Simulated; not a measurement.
Start of a relaxation of antipolar orthorhombic HfO2 with Y and Ta, 48 sites, prepared with a machine-learned potential:

```yaml
crystal:
  lattice:
    - [10.21160, 0.00000, 0.00000]
    - [0.00000, 10.09349, 0.00000]
    - [0.00000, 0.00000, 5.26872]
  atoms:
    - { symbol: Y, position: [0.37949, 0.12022, 0.47551] }
    - { symbol: Hf, position: [0.87574, 0.11812, 0.46216] }
    - { symbol: Hf, position: [0.12282, 0.88217, 0.54090] }
    - { symbol: Hf, position: [0.62134, 0.88377, 0.53514] }
    - { symbol: Hf, position: [0.37346, 0.88335, 0.97201] }
    - { symbol: Hf, position: [0.87045, 0.88342, 0.96401] }
    - { symbol: Ta, position: [0.12658, 0.11323, 0.03723] }
    - { symbol: Hf, position: [0.62939, 0.11383, 0.03631] }
    - { symbol: Hf, position: [0.12900, 0.38616, 0.53370] }
    - { symbol: Hf, position: [0.62801, 0.38465, 0.53557] }
    - { symbol: Hf, position: [0.37191, 0.61529, 0.46712] }
    - { symbol: Hf, position: [0.87178, 0.61569, 0.46446] }
    - { symbol: Hf, position: [0.12207, 0.61736, 0.03715] }
    - { symbol: Hf, position: [0.62173, 0.61610, 0.03651] }
    - { symbol: Hf, position: [0.37460, 0.38737, 0.95935] }
    - { symbol: Hf, position: [0.87656, 0.38569, 0.96599] }
    - { symbol: O, position: [0.49971, 0.47859, 0.26307] }
    - { symbol: O, position: [0.99861, 0.47789, 0.25883] }
    - { symbol: O, position: [0.00062, 0.51719, 0.74068] }
    - { symbol: O, position: [0.50074, 0.52224, 0.74198] }
    - { symbol: O, position: [0.24885, 0.52863, 0.76311] }
    - { symbol: O, position: [0.75070, 0.52144, 0.76178] }
    - { symbol: O, position: [0.24764, 0.48006, 0.23734] }
    - { symbol: O, position: [0.74983, 0.47943, 0.23814] }
    - { symbol: O, position: [0.24173, 0.02101, 0.76264] }
    - { symbol: O, position: [0.75160, 0.02089, 0.73481] }
    - { symbol: O, position: [0.24357, 0.97602, 0.25660] }
    - { symbol: O, position: [0.75343, 0.97825, 0.25934] }
    - { symbol: O, position: [0.00098, 0.98355, 0.23513] }
    - { symbol: O, position: [0.50508, 0.97265, 0.24141] }
    - { symbol: O, position: [0.50395, 0.01186, 0.77680] }
    - { symbol: O, position: [0.00003, 0.02290, 0.76608] }
    - { symbol: O, position: [0.30855, 0.30731, 0.62170] }
    - { symbol: O, position: [0.81418, 0.29064, 0.62624] }
    - { symbol: O, position: [0.18781, 0.71111, 0.37249] }
    - { symbol: O, position: [0.68979, 0.71091, 0.37399] }
    - { symbol: O, position: [0.43833, 0.70940, 0.12804] }
    - { symbol: O, position: [0.93855, 0.71251, 0.12840] }
    - { symbol: O, position: [0.06239, 0.27818, 0.87426] }
    - { symbol: O, position: [0.55570, 0.28322, 0.86260] }
    - { symbol: O, position: [0.06783, 0.20838, 0.36872] }
    - { symbol: O, position: [0.57661, 0.21431, 0.36166] }
    - { symbol: O, position: [0.43662, 0.78816, 0.62688] }
    - { symbol: O, position: [0.93969, 0.78902, 0.62583] }
    - { symbol: O, position: [0.18758, 0.78706, 0.87049] }
    - { symbol: O, position: [0.69124, 0.78663, 0.87288] }
    - { symbol: O, position: [0.29624, 0.21332, 0.10171] }
    - { symbol: O, position: [0.81685, 0.21084, 0.12325] }
```

Computed with PBE (plane waves to 420 eV, PAW). Scalar-relativistic, without spin–orbit coupling; the runs are not spin-polarised. Its k-point mesh 2×2×4, Fermi–Dirac width 0.01 eV.

Held fixed: nothing of the cell; free forces relaxed under 0.03 eV/Å.

### Question
What does it relax into, and how much energy is released?

### Answer
The energy falls by 0.062 eV, and the end has space group P1.

```yaml
crystal:
  lattice:
    - [10.23360, -0.01796, -0.00790]
    - [-0.01775, 10.11154, -0.00497]
    - [-0.00407, -0.00259, 5.27551]
  atoms:
    - { symbol: Y, position: [0.38020, 0.12011, 0.47723] }
    - { symbol: Hf, position: [0.87611, 0.11673, 0.46181] }
    - { symbol: Hf, position: [0.12457, 0.88403, 0.54051] }
    - { symbol: Hf, position: [0.62202, 0.88327, 0.53633] }
    - { symbol: Hf, position: [0.37366, 0.88373, 0.97425] }
    - { symbol: Hf, position: [0.87262, 0.88400, 0.96313] }
    - { symbol: Ta, position: [0.12716, 0.11522, 0.03751] }
    - { symbol: Hf, position: [0.62838, 0.11282, 0.03583] }
    - { symbol: Hf, position: [0.12833, 0.38645, 0.53425] }
    - { symbol: Hf, position: [0.62639, 0.38430, 0.53578] }
    - { symbol: Hf, position: [0.37306, 0.61521, 0.46690] }
    - { symbol: Hf, position: [0.87250, 0.61520, 0.46475] }
    - { symbol: Hf, position: [0.12237, 0.61793, 0.03744] }
    - { symbol: Hf, position: [0.62274, 0.61538, 0.03682] }
    - { symbol: Hf, position: [0.37384, 0.38704, 0.96056] }
    - { symbol: Hf, position: [0.87596, 0.38459, 0.96548] }
    - { symbol: O, position: [0.49850, 0.47692, 0.26301] }
    - { symbol: O, position: [0.99769, 0.47677, 0.25961] }
    - { symbol: O, position: [0.00086, 0.51858, 0.74041] }
    - { symbol: O, position: [0.50091, 0.52284, 0.74167] }
    - { symbol: O, position: [0.24884, 0.52943, 0.76405] }
    - { symbol: O, position: [0.75102, 0.52121, 0.76164] }
    - { symbol: O, position: [0.24655, 0.47960, 0.23683] }
    - { symbol: O, position: [0.74884, 0.47699, 0.23649] }
    - { symbol: O, position: [0.24139, 0.02320, 0.76225] }
    - { symbol: O, position: [0.75108, 0.02119, 0.73431] }
    - { symbol: O, position: [0.24499, 0.97693, 0.25790] }
    - { symbol: O, position: [0.75431, 0.97596, 0.26040] }
    - { symbol: O, position: [0.00342, 0.98275, 0.23299] }
    - { symbol: O, position: [0.50563, 0.97254, 0.24171] }
    - { symbol: O, position: [0.50319, 0.01310, 0.77578] }
    - { symbol: O, position: [0.00028, 0.02569, 0.76653] }
    - { symbol: O, position: [0.30887, 0.30724, 0.62023] }
    - { symbol: O, position: [0.81449, 0.28944, 0.62599] }
    - { symbol: O, position: [0.18807, 0.71228, 0.37266] }
    - { symbol: O, position: [0.68833, 0.70910, 0.37572] }
    - { symbol: O, position: [0.43840, 0.70975, 0.13002] }
    - { symbol: O, position: [0.93731, 0.71190, 0.12882] }
    - { symbol: O, position: [0.06384, 0.27855, 0.87215] }
    - { symbol: O, position: [0.55542, 0.28311, 0.86070] }
    - { symbol: O, position: [0.06681, 0.20910, 0.36443] }
    - { symbol: O, position: [0.57492, 0.21442, 0.35801] }
    - { symbol: O, position: [0.43575, 0.78795, 0.63031] }
    - { symbol: O, position: [0.93944, 0.78997, 0.62542] }
    - { symbol: O, position: [0.18699, 0.78830, 0.87184] }
    - { symbol: O, position: [0.69065, 0.78672, 0.87360] }
    - { symbol: O, position: [0.29663, 0.21277, 0.10276] }
    - { symbol: O, position: [0.81663, 0.20968, 0.12321] }
```
